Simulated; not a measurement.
Base system: CdSe in the wurtzite structure (space group P6_3mc, No. 186; a = 4.383 Å, c = 7.154 Å). Axes: x lies along a and z along c of the hexagonal cell.

Calculations: PBE, scalar-relativistic without spin-orbit coupling.

Before the change:

| Property | Value |
|---|---|
| Shortest interatomic distance | 2.682 Å |

Perturbation: a pure shear with ε_xz = ε_zx = 0.0067, atoms relaxed at fixed cell.

**Question.** What does the calculation give for the energy relative to the base, stress and shortest interatomic distance after the change?

**Answer.** The energy is nearly the same; the stress (xx, yy, zz, yz, xz, xy; compression positive) is (0.00, 0.00, 0.00, 0.00, -0.16, 0.00) GPa; the shortest interatomic distance is nearly the same (2.682 Å against 2.681 Å).

The cells carry an imposed strain or load. Stability against distortions was not tested.
